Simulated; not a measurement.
Base system: V in the bcc (W type) structure (space group Im-3m, No. 229; a = 2.997 Å). Axes: x, y, z lie along the cube axes.

Method: plane-wave PAW DFT at the PBE level (unnamed code 420 eV), without spin-orbit coupling.

One thing is altered: a free-standing slab of 7 layers (7 atoms, 1 a layer) is cut normal to [110], with 15 Å of vacuum and the in-plane cell held at bulk.

Question: How does this affect the excess energy per area of both faces?

Answer: The excess energy per area of both faces (slab less bulk energy over the cell's area: twice a surface energy) amounts to 4.8 J/m² (uncertain by up to 0.2 J/m²).

Question: Estimate the effect on the change of the spacing d23 from its bulk value of 2.119 Å.

Answer: The change of the spacing d23 from its bulk value of 2.119 Å comes out as +0.4 %.

Slab and bulk use different k-meshes, which limits the precision of the excess energy. Stability against distortions was not tested. Starting moments died away, wholly or in part, for the base; another magnetic solution may exist. All final runs are without spin polarisation.
